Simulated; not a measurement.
**6 layers of ZrS2, started at parallel, shifted by (1/3,2/3) (ZrS2 octahedral (1T); facing atoms over hollows or bridges)**

The numbers are results of PBE+D3(BJ) (plane waves to 420 eV, PAW), not measurements. Scalar-relativistic, without spin–orbit coupling; PBE gaps are too small against experiment. Its k-point mesh 9×9×1, Fermi–Dirac width 0.01 eV. A dipole correction is on.

- gap between facing atomic planes: 2.97, 2.96, 2.95, 2.96, 2.97 Å
- step of the vacuum level across the stack (top less bottom): 0.00 eV
- PBE gap over the mesh and listed points off it: 0.73 eV, indirect (lowest direct gap 1.59 eV)
- valence and conduction edges under the vacuum level of the lower face: 6.31 and 5.58 eV

```
CELL_PARAMETERS angstrom
      3.64892     0.00000     0.00000
     -1.82446     3.16006     0.00000
      0.00000     0.00000    50.90000
ATOMIC_POSITIONS crystal
  S  0.66667 0.33333 0.18317
  Zr 0.00000 0.00000 0.21181
  S  0.33333 0.66667 0.24036
  S  0.00000 0.00000 0.29868
  Zr 0.33333 0.66667 0.32721
  S  0.66667 0.33333 0.35574
  S  0.33333 0.66667 0.41393
  Zr 0.66667 0.33333 0.44246
  S  0.00000 0.00000 0.47100
  S  0.66667 0.33333 0.52900
  Zr 0.00000 0.00000 0.55754
  S  0.33333 0.66667 0.58607
  S  0.00000 0.00000 0.64426
  Zr 0.33333 0.66667 0.67279
  S  0.66667 0.33333 0.70132
  S  0.33333 0.66667 0.75964
  Zr 0.66667 0.33333 0.78819
  S  0.00000 0.00000 0.81683
```
